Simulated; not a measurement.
Starting geometry of a relaxation of a model of amorphous Hf$_{18}$O$_{41}$P$_{2}$, as a machine-learned potential (CHGNet) left it. It is a model cell: composition and starting density were chosen by hand, and all elements were melted together.

```xyz
61
Lattice="9.2794 0.0000 0.0000 0.0000 9.2794 0.0000 0.0000 0.0000 9.2794" Properties=species:S:1:pos:R:3 pbc="T T T"
Hf     6.1921     1.9984     6.6009
Hf     0.9827     1.8657     2.6364
Hf     3.2768     1.0171     4.9276
Hf     0.5983     3.0065     5.7321
Hf     6.5258     6.6206     0.8063
Hf     4.5656     3.5974     3.2291
Hf     1.5511     0.6497     8.8069
Hf     7.1926     5.7415     6.3602
Hf     1.6011     7.0002     5.8918
Hf     8.1748     4.6285     2.6613
Hf     3.6412     4.4607     6.3736
Hf     4.3706     2.2247     0.3243
Hf     9.0604     3.7123     8.9206
Hf     4.0954     8.1461     7.4893
Hf     8.3481     7.8522     3.7917
Hf     6.8342     1.4484     3.4622
Hf     3.1471     5.4219     0.1142
Hf     4.9579     7.2069     4.2227
O      1.5700     4.9671     5.7779
O      1.2135     1.2021     4.7365
O      6.6245     3.5982     3.1823
O      7.5213     4.8432     0.6006
O      9.0815     8.9223     8.9039
O      8.4758     4.2407     6.9782
O      1.2114     4.9369     9.1998
O      6.0147     2.3770     8.5355
O      1.3056     7.5595     3.6996
O      6.7554     8.6547     0.4384
O      4.0577     4.1514     1.4144
O      8.5768     0.5027     2.9829
O      0.3273     3.5932     3.7500
O      3.6539     0.3907     8.9564
O      7.7519     2.0597     5.2696
O      4.1129     5.2191     4.4234
O      8.8236     2.8679     1.5018
O      7.4993     5.8432     4.4034
O      3.6995     3.7918     8.2738
O      2.0181     2.1547     0.8124
O      2.0169     8.4995     7.3779
O      3.3530     8.0568     5.3768
O      5.7661     4.1958     6.3955
O      4.6344     0.6285     6.5376
O      5.3666     1.7809     2.0153
O      7.5596     7.0538     8.0923
O      8.9421     7.3985     5.7327
O      4.7589     6.7853     9.0354
O      7.1979     0.2140     7.2968
O      6.4466     8.6846     3.9944
O      5.5658     7.0114     6.1878
O      2.5140     6.7585     1.6248
O      2.7405     2.7011     5.9891
O      3.0600     6.2191     7.3280
O      0.5988     2.1434     7.7424
O      5.5383     6.4238     2.4748
O      8.2950     6.7247     2.1588
O      3.5846     8.5571     3.0697
O      2.9648     2.3114     3.2980
O      5.1325     2.0467     4.6503
O      1.5588     9.1112     1.7172
P      2.2555     7.9731     2.4943
P      7.6559     8.6159     8.4443
```

All values below come from PBE, scalar-relativistic without spin-orbit coupling (plane waves to 420 eV, PAW). Sampling: the zone centre alone; Fermi-Dirac width 0.02 eV; no spin polarisation. The cell may change its volume and shape.

Cut-offs for bonds: Hf-Hf 3.34 Å, Hf-O 2.84 Å, Hf-P 2.85 Å, O-O 1.58 Å, O-P 2.08 Å, P-P 2.50 Å. Two cations that share two anions don't count as bonded, nor two that share one unless they lie closer than Hf-Hf 3.25 Å, Hf-P 2.77 Å, P-P 2.29 Å.

What does the relaxation do?

The energy falls by 33 meV/atom in 18 steps, and the largest force component goes from 0.42 to 0.017 eV/Å. The calculation finished and met its thresholds. The volume changes by -3.8 %, to 768.8 Å³ (the energy change holds a step of up to some meV/atom where a fresh plane-wave basis is taken at the new cell). Stress components of up to 0.0 GPa stay. Mean coordination at one set of cut-offs (metal atoms count anions alone where O, N, F or Cl are present): Hf 6.17 to 6.61, O 2.90 to 3.10, P 4.00 to 4.00.

Which 12 atoms move most, and how (Å, apart from the cell's own change and a common shift)?


```csv
atom,dx,dy,dz
Hf10,0.65,0.06,-0.65
O36,-0.68,0.38,0.22
Hf13,-0.64,-0.34,-0.13
O50,-0.51,-0.41,0.13
O25,-0.51,-0.18,0.30
O21,0.46,0.30,-0.13
O49,-0.42,-0.21,0.26
O56,0.02,-0.47,-0.20
Hf6,0.38,0.29,-0.09
O52,-0.43,0.00,0.22
Hf16,0.32,0.23,-0.22
Hf17,-0.34,-0.29,0.04
```
